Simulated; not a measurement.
HgF (I4/mmm, No. 139; cell taken from a computed entry), treated with LDA (PAW).

Numerical settings: plane-wave cutoff 520 eV, 14×14×14 k mesh, Fermi–Dirac smearing 0.01 eV, scalar-relativistic PAW data made under PBE.

Cell (relaxed at this level):

```
HgF
1.0
   -1.76842     1.76842     5.44191
    1.76842    -1.76842     5.44191
    1.76842     1.76842    -5.44191
Hg F
2 2
Direct
  0.88488   0.88488   0.00000
  0.11512   0.11512   0.00000
  0.68932   0.68932   0.00000
  0.31068   0.31068   0.00000
```

Give the computed band gap, smallest direct gap on the k points sampled and direct gap at Γ.


* **band gap**: 1.32 eV
* **smallest direct gap on the k points sampled**: 2.65 eV
* **direct gap at Γ**: 6.07 eV

Spin–orbit coupling is not included.

The computed numbers hold no vibrational or temperature effects.

Computing time: around 70 core-seconds (rough).

The program is a code for electronic structure.
